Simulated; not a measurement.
Consider a periodic stack without vacuum, MnP-type NiSi (1 0 0) on wurtzite ZnO (0 0 1) (film strained to the substrate, faces as cut): substrate slab Zn12O12, film Ni6Si8, surface cells [[-1, 1], [-1, -1]] and [[0, 1], [-1, 0]], film strained by -2.5 and +1.1 %, faces O/Zn and Si/Si as cut (like faces can put a slab off its formula). Its start:

```xyz
38
Lattice="5.6802 0.0000 0.0390 0.0000 3.2795 -0.0081 -0.9999 1.1651 26.0198" Properties=species:S:1:pos:R:3 pbc="T T T"
Zn     2.3242     3.1107     1.4090
Zn     5.0449     1.4843     1.4458
Zn     4.0175     3.1702     4.0838
Zn     1.1838     1.5291     4.0862
O      2.1208     3.1643     3.3820
O      4.9881     1.5271     3.4638
O      4.1844     3.1217     0.9106
O      1.3394     1.4638     0.6345
Zn     2.0408     3.2102     6.7594
Zn     4.8771     1.5718     6.7636
Zn     3.9043     3.2219     9.4154
Zn     1.0534     1.5830     9.3969
O      2.0123     3.2207     8.7539
O      4.8498     1.5803     8.7616
O      3.9335     3.2092     6.0829
O      1.1046     1.5680     6.0784
Zn     2.0270     3.2079    12.0445
Zn     4.8571     1.5640    12.1198
Zn     3.9616     3.1087    14.9574
Zn     1.1148     1.5106    14.7738
O      2.0889     3.1369    14.0280
O      4.9171     1.4850    14.1084
O      3.9282     3.2020    11.4154
O      1.0703     1.5665    11.3979
Ni     3.1019     2.5358    20.7743
Ni     2.4046     2.5685    18.3394
Ni     0.3525     4.1975    18.1034
Ni    -0.4392     4.1854    20.9187
Si     0.8286     2.5425    19.8994
Si     4.5750     2.5463    17.2711
Si     3.8792     4.1870    19.1505
Si     2.3699     0.9383    16.7903
Ni     2.2629     2.5510    23.6346
Ni     0.2191     4.1935    23.4221
Si     0.2657     2.5612    24.9191
Si    -1.1890     2.5545    22.4833
Si     3.6860     4.2127    24.3595
Si     1.8305     4.1847    21.8140
```

The start was prepared with a machine-learned potential, and the result is one local minimum, with the in-plane cell held and forces under 0.04 eV/Å; the film can end far from its bulk form.

All values below come from PBE (plane waves to 420 eV, PAW). Scalar-relativistic, without spin–orbit coupling; the runs are not spin-polarised; PBE gaps are too small against experiment. Its k-point mesh 6×10×1, Fermi–Dirac width 0.05 eV.

Q: Predict the relaxed interface.

A: 
```
Quantity                                                                                    Value
--------------------------------------------------------------------------------  ---------------
interface area                                                                            18.6 Å²
period                                                                                    26.19 Å
gaps between the outermost planes at the two interfaces                           2.17 and 1.41 Å
O–Si contacts across the interfaces within 1.22 times the sum of covalent radii    2, mean 1.75 Å
Si–Zn contacts across the interfaces within 1.22 times the sum of covalent radii   2, mean 2.47 Å
```
